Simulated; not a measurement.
Cost and result by functional for the surface energy of the (321) surface of fcc La in its 1x1 cell, outermost plane spacing 0.71 Å in the ideal cut, in the program (plane waves, PAW). Single points on the PBE structure, on one kind of machine; costs are rough ratios of the slab run's core time (references not counted) to the cheapest single point. r2SCAN's cost holds its higher cutoff (500 against 420 eV). Differences are taken against r2SCAN for comparison alone: no measured value is at hand, so the table doesn't rank accuracy.

Model: 15-atom slab, 9.9 Å thick at the start (thin: gaps and levels are the slab's own), 6x5x1 mesh, Fermi-Dirac 0.1 eV, dipole correction, all atoms relaxed; held to the start's symmetry, so lower structures may exist; no spin, no spin-orbit, no U. These notes are the PBE run's.

```
functional                     relative cost  surface energy (J/m²)  less r2SCAN (J/m²)
-----------------------------  -------------  ---------------------  ------------------
PBEsol                                     1                   0.94                0.08
RPBE                                       1                   0.73               -0.12
LDA                                        1                   0.99                0.13
r2SCAN                                     2                   0.85                0.00
PBE (the relaxed run's value)              –                   0.83               -0.03
```

The values span 0.25 J/m², while the single points' costs differ by a factor of roughly 2. Differences are of unrounded values.

The program is a first-principles code.
